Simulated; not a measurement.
**KMgF3, response to strain**

The reference is KMgF3 in the cubic perovskite structure (space group Pm-3m, No. 221; a = 3.991 Å). Axes: x, y, z lie along the cube axes.

Strains are applied to the cell and any free atomic positions relax; under biaxial strain the out-of-plane vector relaxes too.

Method: PBEsol (PAW; 420 eV plane waves; no spin-orbit coupling).

Notes on the quantities. energy relative to the base: free energy F.

| biaxial strain, plane normal [001], relaxed out of plane (%) | energy relative to the base (meV/atom) |
|---|---|
| -3 | 12.4 |
| -2.4 | ? |
| -1.8 | 4.3 |
| -1.2 | 1.9 |
| -0.6 | 0.5 |
| 0 | 0.0 |

Q: Fit ΔE = Aε² + Bε³ (ε in %) to the rows shown and predict the withheld row.

A: Least squares on the printed values gives A = 1.26 and B = -0.038 meV/atom (largest residual 0.0 meV/atom); this predicts 7.8 meV/atom, and the run gives 7.7 meV/atom, in agreement.

Whether these cells are dynamically stable was not tested.
